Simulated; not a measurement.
Start from ZnSnP2 in the chalcopyrite structure (space group I-42d, No. 122; a = 5.6503 Å, c = 11.3254 Å).

All numbers come from plane-wave PAW DFT at the r2SCAN level (unnamed code 500 eV), no spin-orbit coupling.

For the base:

| Item | Result |
|---|---|
| Band gap | 1.25 eV |
| Valence-band top at Γ | 0.00, 0.00, -0.01 eV |
| Gap character | direct at Γ |

It is then changed as follows: Ge takes the place of Sn on all its sites; the structure is relaxed again.

Tabulated Pauling electronegativity and covalent radius: Sn 1.96, 1.39 Å; Ge 2.01, 1.20 Å.

Problem. Predict the new band gap.

Solution. The band gap increases by 0.18 eV, from 1.25 eV to 1.43 eV.

Problem. What does the calculation give for the valence-band top at Γ after the change?

Solution. The valence-band top at Γ (three highest levels, from the VBM) becomes 0.00, -0.08, -0.08 eV (base: 0.00, 0.00, -0.01 eV).

Problem. How does this affect the gap character?

Solution. The gap character changes from direct at Γ to indirect, Γ → M–S (33 % along).

Gaps are read on the SCF mesh and a high-symmetry path. No phonon test of stability was made.
